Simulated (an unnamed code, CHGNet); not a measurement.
For GeS2 (I-42d, No. 122, 6 atoms in the cell; start COD 1528803), the machine-learned potential CHGNet-r²SCAN (trained on r²SCAN data) gives:

- lattice parameter a: 5.588 Å
- c axis length: 9.351 Å

### Question
What does r²SCAN+rVV10 (PAW; the unnamed code) give for the same quantities?

### Answer

- lattice constant a: 5.546 Å (decreases by 0.8 %)
- lattice parameter c: 9.093 Å (shrinks by 2.8 %)

Changes are worked out from the printed values.

Unless a cell is named, each level is at its own relaxed cell (CHGNet-r²SCAN 24.33, r²SCAN+rVV10 23.30 Å³/atom).

Caveats: the relaxation could not lower the start's symmetry, so the cell can be a saddle point above a distorted one (CHGNet-r²SCAN). The unnamed code's density-functional and Hartree–Fock values are scalar-relativistic unless marked +SOC, with PAW data made under PBE.
